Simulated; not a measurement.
A periodic model of liquid or glassy (it is in mid-quench) Si$_{26}$O$_{46}$: The frame is taken from the quench, at a set temperature of 1440 K (mean kinetic temperature of the ramp that ends there 1466 K), run with the CHGNet potential and a short-range wall. O atoms were pushed apart under 1.9 Å during the dynamics, to hinder bonds among them. The volume is set by the preparation, not predicted. It is a model cell: composition and starting density were chosen by hand, and all elements were melted together. Formal charges leave 12 electrons over. The stretch lasted under a few ps.

```
CELL_PARAMETERS angstrom
     10.27550     0.00000     0.00000
      0.00000    10.27550     0.00000
      0.00000     0.00000    10.27550
ATOMIC_POSITIONS crystal
  Si 0.58596 0.32793 0.14686
  Si 0.74322 0.73153 0.36281
  Si 0.79226 0.74967 0.85273
  Si 0.25684 0.09853 0.89366
  Si 0.64652 0.50950 0.92625
  Si 0.17363 0.82820 0.24774
  Si 0.38082 0.55337 0.92626
  Si 0.15635 0.97073 0.42623
  Si 0.19772 0.25097 0.35017
  Si 0.57883 0.98877 0.18042
  Si 0.20441 0.64843 0.52020
  Si 0.94401 0.35987 0.36867
  Si 0.66853 0.43609 0.43223
  Si 0.95344 0.61189 0.20458
  Si 0.29699 0.31455 0.07257
  Si 0.46131 0.85867 0.33595
  Si 0.80535 0.13655 0.20742
  Si 0.09090 0.86182 0.95971
  Si 0.92511 0.53452 0.88873
  Si 0.37398 0.39886 0.54117
  Si 0.37357 0.98688 0.64369
  Si 0.17829 0.47080 0.72924
  Si 0.84615 0.99254 0.45398
  Si 0.31765 0.84118 0.88118
  Si 0.66239 0.96659 0.67923
  Si 0.74924 0.00584 0.95383
  O  0.73091 0.58377 0.45082
  O  0.53621 0.41083 0.52990
  O  0.59043 0.75111 0.32937
  O  0.84527 0.08167 0.07176
  O  0.64819 0.18446 0.18492
  O  0.14367 0.87885 0.09697
  O  0.21592 0.26994 0.19731
  O  0.27973 0.56856 0.80528
  O  0.08070 0.31908 0.40910
  O  0.75106 0.03783 0.56806
  O  0.82517 0.83887 0.45942
  O  0.89760 0.66025 0.79855
  O  0.52251 0.98497 0.58974
  O  0.99373 0.01919 0.44635
  O  0.11590 0.02226 0.88234
  O  0.69837 0.81833 0.72717
  O  0.97368 0.54841 0.05421
  O  0.34144 0.47576 0.05578
  O  0.79322 0.00758 0.29807
  O  0.44850 0.25932 0.08403
  O  0.04251 0.44842 0.81614
  O  0.25348 0.95109 0.55629
  O  0.66745 0.06100 0.82384
  O  0.90654 0.24073 0.24961
  O  0.10851 0.54167 0.59009
  O  0.21454 0.10293 0.36743
  O  0.59390 0.38125 0.29719
  O  0.27718 0.34368 0.67568
  O  0.32381 0.80994 0.27746
  O  0.96539 0.49830 0.31059
  O  0.62403 0.90920 0.05758
  O  0.32248 0.53849 0.54637
  O  0.80700 0.70201 0.21312
  O  0.71786 0.66239 0.95941
  O  0.35227 0.30309 0.40482
  O  0.25145 0.25422 0.93794
  O  0.51176 0.46667 0.85126
  O  0.80112 0.34680 0.45448
  O  0.30113 0.09281 0.72874
  O  0.09274 0.69388 0.26233
  O  0.40592 0.85523 0.73790
  O  0.84136 0.88625 0.91742
  O  0.35331 0.98496 0.94985
  O  0.38198 0.72190 0.96966
  O  0.78401 0.45061 0.85718
  O  0.65498 0.41103 0.04665
```

Computed with PBE, scalar-relativistic without spin-orbit coupling (plane waves to 420 eV, PAW). Sampling: the zone centre alone; Fermi-Dirac width 0.1 eV; no spin polarisation.

Question: What static pressure (without the ions' kinetic part) does the frame have on this sampling and cutoff?

Answer: 1.46 GPa

Question: Predict the force on each atom.

Answer: 
```csv
atom,Fx,Fy,Fz
Si1,-3.76,-3.05,3.55
Si2,0.08,-2.03,1.37
Si3,-3.93,4.57,-1.22
Si4,-0.89,-1.47,-3.81
Si5,3.58,0.15,-1.67
Si6,-1.66,0.77,-0.59
Si7,0.37,3.23,-1.13
Si8,-1.09,-0.22,0.85
Si9,7.31,0.38,-0.37
Si10,-1.49,0.76,0.13
Si11,0.22,-0.31,0.13
Si12,-6.64,-2.02,-1.40
Si13,-2.30,0.17,0.64
Si14,0.63,2.39,-1.55
Si15,3.31,1.44,0.71
Si16,1.00,0.24,2.59
Si17,-1.51,0.51,0.48
Si18,-0.65,-0.10,-6.60
Si19,0.44,-3.22,0.70
Si20,1.53,-4.28,-0.56
Si21,1.13,-2.49,2.59
Si22,-0.50,-0.73,-2.11
Si23,-1.73,-1.54,-1.05
Si24,0.55,-0.83,-1.35
Si25,-1.85,0.54,0.62
Si26,-1.35,-0.60,1.92
O27,-0.14,1.20,-1.43
O28,1.29,0.04,0.51
O29,-0.68,0.72,-0.46
O30,-0.94,-1.39,-5.10
O31,2.34,-1.01,-0.15
O32,2.17,1.05,7.14
O33,-0.94,1.22,-1.93
O34,-1.02,-0.71,0.23
O35,-0.02,0.33,3.47
O36,0.95,1.17,0.81
O37,-1.37,-4.51,-1.34
O38,3.26,-0.78,-1.71
O39,1.67,1.25,0.71
O40,3.74,0.64,0.97
O41,-0.54,0.37,1.39
O42,0.75,-0.47,0.60
O43,-1.07,0.47,-0.84
O44,-1.73,-1.39,0.58
O45,-0.60,1.07,1.08
O46,0.92,0.90,1.37
O47,0.62,0.24,0.51
O48,-2.96,-1.05,-3.62
O49,1.05,-0.80,0.02
O50,1.56,2.88,1.83
O51,-1.38,-0.32,2.38
O52,-0.06,-1.76,-0.01
O53,0.67,1.70,-0.46
O54,-0.16,1.60,-0.93
O55,1.17,-1.65,-1.52
O56,-0.70,0.95,-0.67
O57,2.39,1.46,-2.56
O58,0.98,4.35,-1.76
O59,2.81,-1.28,1.65
O60,-2.87,-1.73,0.17
O61,-2.92,1.14,1.70
O62,-0.84,-1.40,-0.72
O63,-0.77,2.72,1.38
O64,1.83,-0.12,-0.45
O65,0.28,2.30,2.70
O66,-2.49,-1.56,-1.12
O67,-1.78,-0.32,1.50
O68,0.35,-0.31,-0.11
O69,0.88,1.30,1.44
O70,1.29,-3.36,-0.28
O71,0.85,0.70,0.35
O72,1.33,1.89,-0.19
```
(forces in eV/Å)
